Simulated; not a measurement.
For ZrGe2 (model structure, started from the C49 type, Cmcm, No. 63, 6 atoms in the cell), PBEsol (PAW) gives:

equilibrium volume per atom: 17.76 Å³/atom
enthalpy of formation: -0.702 eV/atom

Task: What does PBE-D3(BJ) (PAW) give for the same quantities?

Result: 
- equilibrium volume per atom: 17.80 Å³/atom (rises by 0.2 %)
- formation enthalpy: -0.701 eV/atom (moves by +0.001 eV/atom)

Changes are worked out from the printed values.

Unless a cell is named, each level is at its own relaxed cell (PBEsol 17.76, PBE-D3(BJ) 17.80 Å³/atom).

Caveats: the relaxation could not lower the start's symmetry, so the cell can be a saddle point above a distorted one (PBE-D3(BJ)). The program's density-functional and Hartree–Fock values are scalar-relativistic unless marked +SOC, with PAW data made under PBE.

The model structure was made by putting the elements into the C49 prototype. It relaxes to practically the same cell as the filed ZrGe2 structure mp-2430, from which the PBE-D3(BJ) formation enthalpy is taken.
